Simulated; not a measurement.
## Response to strain in MoSi2

Consider MoSi2 (space group I4/mmm, No. 139; a = 3.2169 Å, c = 7.8730 Å). Axes: x, y, z lie along a, b, c of the conventional cell.

Strains are applied to the cell and any free atomic positions relax; under stress the whole cell relaxes.

All numbers come from PBE, spin-orbit coupling left out.

Candidates:
(a) tensor shear ε_xy = −0.96 %
(b) tensor shear ε_xz = +0.44 %
(c) uniaxial strain ε_yy = −2.47 %
(d) uniaxial stress, 8 GPa tension along z
(e) tensor shear ε_xy = +0.68 %

Notes on the quantities. energy relative to the base: free energy F.

**Question.** Order them by energy relative to the base, lowest first.

**Answer.** (b) tensor shear ε_xz = +0.44 % (+0.6 meV/atom), (e) tensor shear ε_xy = +0.68 % (+1.5 meV/atom), (a) tensor shear ε_xy = −0.96 % (+2.9 meV/atom), (d) uniaxial stress, 8 GPa tension along z (+6.5 meV/atom), (c) uniaxial strain ε_yy = −2.47 % (+11 meV/atom)

Without a gap, meshes like the base's 20×20×20 leave anisotropic stresses uncertain by several tenths of a GPa, and small strain energies with them. Stability under load was not tested beyond the relaxation. All final runs are without spin polarisation.
